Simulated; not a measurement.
## Br on the 1x1 (100) surface of rock-salt TiC (cut with top plane C + Ti), one in a 2x2 cell, started at the site 'top Ti'

Host crystal: rock-salt TiC, a metal or without a clear band gap (PBE).

Computed with r2SCAN, at the PBE geometry (plane waves to 500 eV, PAW).

Slab: 33 atoms, 6.6 Å thick at the start under the adsorbate (thin: gaps and levels are the slab's own); k 5x5x1, smearing 0.1 eV, dipole-corrected; single point; on the structure that PBE left under its start's symmetry; no spin, no spin-orbit, no U, no dispersion correction. At the end it is bonded to Ti. In PBE it is, or lies within 0.03 eV of, the lowest of the starts that converged; the order may differ at this level.

```json
{
  "adsorption energy against ½ Br2(g) at the same level": "-18.3 kcal/mol",
  "work_function_of_the_top_face": "6.56 eV",
  "change_of_the_work_function": "2.05 eV",
  "change_of_the_step_from_the_bottom_to_the_top_vacuum_level_against_the_clean_slab": "1.97 eV",
  "height of the binding atom over the mean of the host atoms within 0.3 Å of the top one": "2.639 Å",
  "nearest_host_atoms_of_the_binding_atom": "Ti at 2.48 Å, C at 3.42 Å, C at 3.42 Å",
  "cost": "about 6 core-minutes (a rough figure)"
}
```

A negative adsorption energy means that the adsorbate is more stable on the surface than in its reference.
